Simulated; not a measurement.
Starting structure for the (111) surface of germanium, Sn on one of 1 surface atoms, no caps (bottom of the slab: built like the top, H on every dangling bond, free).

```
CELL_PARAMETERS angstrom
      4.07294     0.00000     0.00000
     -2.03647     3.52727     0.00000
      0.00000     0.00000    28.50000
ATOMIC_POSITIONS crystal
  Ge 0.00000 0.00000 0.33793
  Ge 0.33333 0.66667 0.36710
  Ge 0.33333 0.66667 0.45461
  Ge 0.66667 0.33333 0.48379
  Ge 0.66667 0.33333 0.57130
  Ge 0.00000 0.00000 0.60047
  Ge 0.00000 0.00000 0.68799
  Sn 0.33333 0.66667 0.71716
  H  0.00000 0.00000 0.28284
```

Level of theory: PBE (plane waves to 420 eV, PAW).

Set-up: 9 atoms, 12.4 Å thick at the start with caps and adatoms (thin: gaps and levels are the slab's own); mesh 8x8x1; 0.025 eV smearing; dipole correction on; 2 atoms held, the rest relaxed; symmetry of the start imposed; spin-polarised, no spin-orbit, no U. Held atoms (counted from 1): 4, 5.

**Question.** Which atoms move most when this structure relaxes, how far, and what energy is gained?

**Answer.** the energy falls by 0.37 eV. In PBE it is, or lies within 0.01 eV a 1x1 cell of, the lowest of the 3 structures of its composition computed so far; subsurface sites and larger cells were not tried. Moves over a fifth of the largest (Å, atoms counted from 1):

| atom | Δx | Δy | Δz |
|---|---|---|---|
| Sn8 | 0.00 | 0.00 | 0.75 |

Path of the relaxation:

```tsv
step	E − E_final (eV)	largest force component (eV/Å)
1	0.374	1.170
2	0.157	0.635
3	0.096	0.197
4	0.077	0.268
6	0.038	0.804
7	0.002	0.129
8	0.000	0.023
9	0.000	0.023
```
